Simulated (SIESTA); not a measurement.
Worked example: self-consistent single point of YBrO (P4/nmm, 6 atoms in the cell) in SIESTA.

Method of the run: SIESTA with LDA PW92, numerical atomic orbitals DZP, PseudoDojo LDA standard norm-conserving potentials (rewritten from UPF to PSML).

```xyz
6
Lattice="3.8182 0.0000 0.0000 0.0000 3.8182 0.0000 0.0000 0.0000 8.5922" Properties=species:S:1:pos:R:3 pbc="T T T"
Y      0.0000     1.9091     1.1186
Y      1.9091     0.0000     7.4736
Br     0.0000     1.9091     5.8322
Br     1.9091     0.0000     2.7600
O      0.0000     0.0000     0.0000
O      1.9091     1.9091     0.0000
```

Reference input (self-consistent single point, DFT, GGA PBEsol, numerical atomic orbitals DZP, PseudoDojo PBEsol standard norm-conserving potentials (rewritten from UPF to PSML)): XC.functional = GGA; XC.authors = PBEsol; potentials = PseudoDojo PBEsol standard; PAO.BasisSize = DZP; PAO.EnergyShift = 0.01 Ry; MeshCutoff = 400 Ry; kgrid.MonkhorstPack = 7 7 3; OccupationFunction = FD; ElectronicTemperature = 50 meV; MaxSCFIterations = 150; SCF.Mixer.Method = Pulay; SCF.Mixer.Weight = 0.25. This run's input differs from it in these lines:

```diff
@@ -1,2 +1,2 @@
-# files in the folder: Y.psml Br.psml O.psml (PseudoDojo PBEsol standard)
+# files in the folder: Y.psml Br.psml O.psml (PseudoDojo LDA standard)
 SystemName  YBrO
@@ -27,4 +27,4 @@
 
-XC.functional                GGA
-XC.authors                   PBEsol
+XC.functional                LDA
+XC.authors                   PW92
 PAO.BasisSize                DZP
```

The program printed (abridged):

```
        iscf     Eharris(eV)        E_KS(eV)     FreeEng(eV)     dDmax    Ef(eV) dHmax(eV)
   scf:    1    -3972.871128    -3985.059263    -3985.059263  1.756234 -4.877766 13.873097
   scf:    2    -3994.686458    -3991.764642    -3991.764642  0.128789 -5.290266  2.074492
   scf:    3    -3992.175081    -3992.027061    -3992.027061  0.034037 -5.740411  1.019540
   scf:    4    -3992.094237    -3992.065291    -3992.065291  0.038435 -3.774190  0.313645
   scf:    5    -3992.080135    -3992.074185    -3992.074185  0.041172 -3.979054  0.095220
   scf:    6    -3992.069905    -3992.073323    -3992.073323  0.003569 -3.959400  0.195796
   scf:    7    -3992.075355    -3992.074597    -3992.074597  0.001542 -3.965132  0.058351
   scf:    8    -3992.074768    -3992.074715    -3992.074715  0.000965 -3.965616  0.007332
   scf:    9    -3992.074718    -3992.074717    -3992.074717  0.000127 -3.966416  0.000165
   scf:   10    -3992.074717    -3992.074717    -3992.074717  0.000021 -3.966389  0.000107
SCF Convergence by DM+H criterion
max |DM_out - DM_in|         :     0.0000205616
max |H_out - H_in|      (eV) :     0.0001069290
SCF cycle converged after 10 iterations

Using DM_out to compute the final energy and forces

siesta: E_KS(eV) =            -3992.0747

siesta: E_KS - E_eggbox =     -3992.0747

siesta: Atomic forces (eV/Ang):
     1   -0.000000   -0.000000    0.089565
     2   -0.000000    0.000000   -0.089565
     3    0.000000    0.000000    0.066679
     4   -0.000000    0.000000   -0.066679
     5   -0.000000   -0.000000   -0.000000
     6    0.000000    0.000000    0.000000
   Tot   -0.000000    0.000000    0.000000
   Max    0.089565
   Res    0.037220    sqrt( Sum f_i^2 / 3N )
   Max    0.089565    constrained

   [... lines left out ...]
siesta: FreeEng =     -3992.074717
   [... lines left out ...]
siesta:     0.028381   -0.000000    0.000000
siesta:     0.000000    0.028381   -0.000000
siesta:     0.000000   -0.000000    0.024252

siesta: Cell volume =        125.263059 Ang**3

siesta: Pressure (static):
siesta:                Solid            Molecule  Units
siesta:          -0.00029412         -0.00028356  Ry/Bohr**3
siesta:          -0.02700458         -0.02603506  eV/Ang**3
siesta:         -43.26610101        -41.71276828  kBar
```

The run converged in 10 iterations. Against the reference run the pressure goes from -1.67 to -4.33 GPa, the largest force goes from 0.285 to 0.090 eV/Å and the gap on the mesh goes from 4.409 to 4.278 eV.

The starting cell comes from a database of computed structures (which also holds hypothetical and non-ambient phases and stackings), without a prior relaxation at this level. Its lattice was rescaled by a random factor within 2.5 % of one. Values carry the incompleteness of an atom-centred basis. With a pressure of about -4 GPa the cell is away from its equilibrium volume at this level.

Cost on one core of a shared machine: roughly 40 s.
